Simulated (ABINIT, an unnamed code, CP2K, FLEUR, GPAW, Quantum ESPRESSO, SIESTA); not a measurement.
**CsBr (Pm-3m, 2 atoms in the cell) computed with different codes at matched settings**

Self-consistent single point.

```
CsBr
1.0
    4.29000     0.00000     0.00000
    0.00000     4.29000     0.00000
    0.00000     0.00000     4.29000
Cs Br
1 1
Direct
  0.00000   0.00000   0.00000
  0.50000   0.50000   0.50000
```

All programs got the same cell, k-point mesh and kind of occupations (in the unnamed code's words: kpoints.mp_grid.grid = 8 8 8; scf.occupations.method = fermi_dirac; scf.occupations.width = 0.01 eV); potentials, basis and cutoffs are each program's usual ones.

```csv
code,model,pressure (GPa),gap on the mesh (eV),k-points,cutoff
SIESTA,"GGA PBE, numerical atomic orbitals DZP, PseudoDojo PBE standard norm-conserving potentials (rewritten from UPF to PSML)",1.17,4.233,296,grid 300 Ry
GPAW,"PBE, GPAW PAW datasets PBE (gpaw-data 1.0.1)",1.05,4.520,35,600 eV
ABINIT,"PBE, PAW (JTH v2.0 PBE PAW)",0.91,4.505,35,21 Ha
FLEUR,"PBE, all-electron FLAPW (FLEUR), scalar-relativistic valence",–,4.612,35,Kmax 3.8 1/bohr
CP2K,"PBE, GPW, DZVP-MOLOPT-SR-GTH basis, GTH-PBE potentials (GTH_POTENTIALS)",1.12,4.575,260,grid 500 Ry
Quantum ESPRESSO,"PBE, SSSP 1.1.2 efficiency (PBE) pseudopotentials",0.95,4.519,35,40 Ry
unnamed code,"PBE, default PAW files",1.00,4.518,35,420 eV
```

A dash marks a value that a program does not give, or that is left out as unsure.

Gaps are read on the mesh.

The spread over the programs that give each value: pressure within 0.26 GPa; gap on the mesh within 0.379 eV.

The starting cell has typed, rounded lattice constants, without a prior relaxation at this level.

### Question
Why do the programs differ, and what cannot be compared?

### Answer
Differences of this kind can come from the potentials, where these differ, and from what each basis and cutoff leave unconverged. The zero of total energies and Fermi levels follows the potentials and each program's conventions, so they are not compared here. SIESTA and CP2K use small atom-centred bases, whose incompleteness enters pressures, forces and empty levels differently from a plane-wave cutoff. FLEUR treats all electrons, but the usual bases taken here (sphere radii, linearisation, local orbitals, empty states) were not tested for convergence, so the values are no reference for the others. The unnamed code's pressure is given at a fixed set of plane waves, as the other plane-wave codes print theirs. The programs reduce the same mesh by symmetry to different extents, which changes the work and not the result. In the gap, SIESTA (by 0.285) lies more than 0.12 eV from the median of the plane-wave programs.

Left out of this page: Elk (failed or unconverged).

The unnamed code is a quantum-chemistry and plane-wave program.

Keys are those of the unnamed code.
